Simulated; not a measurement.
```yaml
crystal:
  lattice:
    - [-6.10846, 6.07918, 6.08898]
    - [6.06935, -6.07963, 6.05051]
    - [6.09155, 6.06245, -6.08955]
  atoms:
    - { symbol: Si, position: [0.00328, 0.25974, 0.74781] }
    - { symbol: Sn, position: [0.99284, 0.47855, 0.48348] }
    - { symbol: Sn, position: [0.00673, 0.75341, 0.24333] }
    - { symbol: Sn, position: [0.25595, 0.00141, 0.73684] }
    - { symbol: Si, position: [0.00810, 0.99898, 0.01629] }
    - { symbol: Ge, position: [0.25691, 0.25301, 0.49949] }
    - { symbol: Sn, position: [0.25107, 0.49014, 0.24740] }
    - { symbol: Si, position: [0.50825, 0.74049, 0.73773] }
    - { symbol: Sn, position: [0.24585, 0.75322, 0.00820] }
    - { symbol: Ge, position: [0.49923, 0.99502, 0.50086] }
    - { symbol: Ge, position: [0.48556, 0.23033, 0.25532] }
    - { symbol: Ge, position: [0.74625, 0.51467, 0.76601] }
    - { symbol: Sn, position: [0.48449, 0.49981, 0.97438] }
    - { symbol: Sn, position: [0.73212, 0.75582, 0.50509] }
    - { symbol: Si, position: [0.75297, 0.01827, 0.26495] }
    - { symbol: Si, position: [0.76264, 0.25358, 0.00668] }
    - { symbol: Ge, position: [0.23287, 0.48863, 0.98485] }
    - { symbol: Sn, position: [0.26543, 0.74183, 0.74504] }
    - { symbol: Ge, position: [0.26603, 0.01357, 0.49235] }
    - { symbol: Sn, position: [0.51872, 0.25590, 0.01691] }
    - { symbol: Ge, position: [0.24444, 0.23033, 0.24955] }
    - { symbol: Si, position: [0.49755, 0.50343, 0.72960] }
    - { symbol: Si, position: [0.48805, 0.75575, 0.50843] }
    - { symbol: Sn, position: [0.75456, 0.99971, 0.00615] }
    - { symbol: Ge, position: [0.51244, 0.00378, 0.26702] }
    - { symbol: Sn, position: [0.75402, 0.25702, 0.75639] }
    - { symbol: Sn, position: [0.73553, 0.48909, 0.50380] }
    - { symbol: Si, position: [0.98987, 0.75709, 0.99073] }
    - { symbol: Sn, position: [0.74487, 0.76596, 0.24758] }
    - { symbol: Sn, position: [0.00639, 0.01936, 0.77195] }
    - { symbol: Ge, position: [0.00367, 0.23558, 0.50239] }
    - { symbol: Ge, position: [0.99333, 0.48653, 0.23337] }
```

The mixing enthalpy is taken against the end members in the diamond type, relaxed in the same cell and mesh.

These are PBE (plane waves to 420 eV, PAW) values and carry that method's errors. Scalar-relativistic, without spin–orbit coupling. Its k-point mesh 3×3×3, Fermi–Dirac width 0.01 eV.

Q: Give the composition and order of this alloy cell, and its volume, bond lengths, mixing enthalpy and gap.

A: A 32-atom cell of (Si,Ge,Sn) started in the diamond structure, site fractions Si 0.250, Ge 0.312, Sn 0.438, short-range order -0.01 among the nearest mixed sites of the first mixed sublattice (0 is random, a negative value favours unlike neighbours), space group P1 at the end.
| Item | Value |
|---|---|
| volume per atom | 28.01 Å³ |
| Si–Sn bonds (within 1.22 times the sum of covalent radii) | 2.637 Å on average, from 2.566 to 2.712 (16) |
| Ge–Sn bonds (within 1.22 times the sum of covalent radii) | 2.684 Å on average, from 2.644 to 2.734 (16) |
| Sn–Sn bonds (within 1.22 times the sum of covalent radii) | 2.813 Å on average, from 2.789 to 2.859 (12) |
| Ge–Si bonds (within 1.22 times the sum of covalent radii) | 2.479 Å on average, from 2.414 to 2.527 (10) |
| mixing enthalpy per site of the mixed sublattice | 93 meV |
| departure of the mean lattice parameter from Vegard's line | under 0.15 %, inside the noise of the relaxations |
| PBE gap over the mesh and listed points off it | closed or nearly so |
